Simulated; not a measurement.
Consider the energy of one form of TiC2 over another. The value is E(A) − E(B), in meV per atom.

A: TiC2 (P-3m1), 3 atoms in the cell; this is a structure built by hand that this text hasn't matched to a measured one; spin state with PBE: run without spin, k-point mesh 18×18×10 on the run's own vectors.
```
CELL_PARAMETERS angstrom
      2.61303     0.00000     0.00000
     -1.30652     2.26295     0.00000
      0.00000     0.00000     4.21499
ATOMIC_POSITIONS crystal
  Ti 0.00000 0.00000 0.00000
  C  0.33333 0.66667 0.55045
  C  0.66667 0.33333 0.44955
```

B: TiC2 (P6/mmm), 3 atoms in the cell; this is a structure built by hand that this text hasn't matched to a measured one; spin state with PBE: run without spin, k-point mesh 18×18×10 on the run's own vectors.
```xyz
3
Lattice="2.6708 0.0000 0.0000 -1.3354 2.3130 0.0000 0.0000 0.0000 3.8617" Properties=species:S:1:pos:R:3 pbc="T T T"
Ti     0.0000     0.0000     0.0000
C      0.0000     1.5420     1.9309
C      1.3354     0.7710     1.9309
```

Plane-wave PAW calculations with the program, its PAW set soft_1, cutoff 420 eV, 500 eV for r2SCAN. The structures are at rest with PBE; other levels are single points on them. Neutral cells; Fermi-Dirac smearing of at most 0.05 eV in the solids, energies taken to zero width. The lattices are those relaxed with PBE, so at other levels the solids can be strained, which adds to the spread. A dispersion term (D3(BJ), or D4 for r2SCAN) was computed beside these levels and is taken off wherever the name lacks it. Space groups of crystals are read within 0.01 Å. No zero-point or thermal terms. No phonons were computed, so the higher form may be unstable once its symmetry is let go.

### Question
Predict the value from r2SCAN.

### Answer
-97 meV/atom for A less B, so TiC2 (P-3m1) (A) lies lower.

### Question
What do the other levels give, and how wide is the spread?

### Answer
| Method | value (meV/atom) | less r2SCAN |
|---|---|---|
| PBE | -105 | -8 |

The levels shown span 8 meV/atom, from PBE (-105) to r2SCAN (-97).
